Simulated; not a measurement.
Point defect Si vacancy + 1 H in silicon

All values below come from PBE, PAW (plane waves to 420 eV). Cell: 64 sites, 2×2×2; final energies on a 2×2×2 shifted mesh. Sites at the start: the Si site; 1 H on the vacancy's neighbours. Finite-size correction: monopole term and site-potential alignment. Dielectric constants: PBE linear response of the host. Host gap at this level: 0.61 eV. These values are not converged in cell size to better than tenths of an eV. Levels are measured in PBE's own, too narrow, gap. Spin–orbit coupling is left out. Each state is the lowest found from its start.

Formation energies E_f are given with the Fermi level at the valence-band maximum. Chemical conditions: host crystal and elements as references (Δμ(Si) = 0.00 eV, Δμ(H) = 0.00 eV; H taken from its element, since no compound that bounds it was computed at this level; only phases computed here count, gases as isolated molecules at 0 K). Reference phases: H: H2 molecule in a box, Si: silicon.

| charge | moment (μB) | point group | largest move off a lattice site (Å) | image correction with alignment (eV) | E_f, host crystal and elements as references (eV) | above the lowest spin state (eV) |
|---|---|---|---|---|---|---|
| +1† | not spin-polarised | – | 0.17 | -0.08 | – | 0.00 |
| 0† | fractional | – | 0.20 | 0.00 | 3.02 | 0.00 |
| −1† | fractional | – | 0.32 | 0.29 | – | 0.00 |
| −1 | not spin-polarised | Cs | 0.34 | 0.29 | 3.43 | 0.01 |
| −2† | 1.0 | – | 0.34 | 0.80 | – | 0.00 |

† Not settled in this cell, so no level is given: charge +1: no spin-polarised start tried, level within 0.1 eV of a band edge or past it; charge 0: fractional moment, a level filled in part; charge −1: fractional moment, a level filled in part; charge −2: a level filled in part, carriers not clearly localised, level within 0.1 eV of a band edge or past it.

Point groups are those of the whole cell at tolerances of 0.03 and 0.1 Å ("near" where only the looser one holds); none is given for unsettled states.

Starting moments that weren't kept: charge 0 began with 1 μB and ended with 0.5; charge −1 began with 2 μB and ended with 0.5.

Flagged in the runs: a strain field that reaches the edge of the cell.
